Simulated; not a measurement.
The parent structure is AgI in the zinc blende structure (space group F-43m, No. 216; a = 6.6279 Å).

(Cell as relaxed with PBE.)

Levels (PAW): PBE (420 eV, no spin-orbit coupling); PBEsol (420 eV, no spin-orbit coupling).

Each level relaxes its own structure.

| base | PBE | PBEsol |
|---|---|---|
| volume per atom | 36.39 Å³ | 33.54 Å³ |
| lattice parameter a | 662.8 pm | 645.0 pm |
| band gap | 1.34 eV | 1.20 eV |

Modification: electrons 5.0×10^20 cm⁻³, on a uniform background at fixed cell.

```tsv
quantity	PBE	PBEsol
gap character	direct at Γ	direct at Γ
Fermi level relative to the doped band's edge (positive inside the band; to 0.05 eV)	+0.80 eV	+0.85 eV
```

PBE's Fermi level from band edge lies 0.05 eV below PBEsol's; the two agree on the gap character. Neither level is exact; PBEsol is the comparison here, not a measurement.

Charged cell with a jellium background: band edges are those of the host's band count, energies are not comparable with the neutral cell, and many-body gap narrowing is missing. With I present, leaving out spin-orbit coupling can change the band edges. No phonon test of stability was made.
